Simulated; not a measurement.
Data:

```
CELL_PARAMETERS angstrom
      4.55545     0.00000     0.00000
      0.00000     4.55545     0.00000
      0.00000     0.00000    34.32713
ATOMIC_POSITIONS crystal
  Te 0.25000 0.75000 0.21822
  Pb 0.75000 0.25000 0.22394
  Te 0.75000 0.25000 0.31259
  Pb 0.25000 0.75000 0.30874
  Te 0.25000 0.75000 0.40593
  Pb 0.75000 0.25000 0.40752
  Te 0.75000 0.25000 0.50000
  Pb 0.25000 0.75000 0.50000
  Te 0.25000 0.75000 0.59407
  Pb 0.75000 0.25000 0.59248
  Te 0.75000 0.25000 0.68741
  Pb 0.25000 0.75000 0.69126
  Te 0.25000 0.75000 0.78178
  Pb 0.75000 0.25000 0.77606
```

No spin polarisation.

All numbers come from PBEsol, PAW, 420 eV (no spin-orbit coupling), earlier PAW set. Γ-centred 7×7×1 mesh, Fermi–Dirac width 0.05 eV. The cell is a slab with vacuum along z.

Task: What band gap does the calculation give?

Result: 0.74 eV.

Task: What is the computed gap character?

Result: Direct at X.

Task: Estimate the layer's space group (with vacuum).

Result: P4/mmm (No. 123).

With Pb and Te present, leaving out spin-orbit coupling can change the band edges. No phonon test of stability was made. The cell was made from PbTe in the rock salt structure (space group Fm-3m, No. 225) by this change: a free-standing slab of 7 layers (14 atoms, 2 a layer) is cut normal to the z axis, with 15 Å of vacuum and the in-plane cell held at bulk.
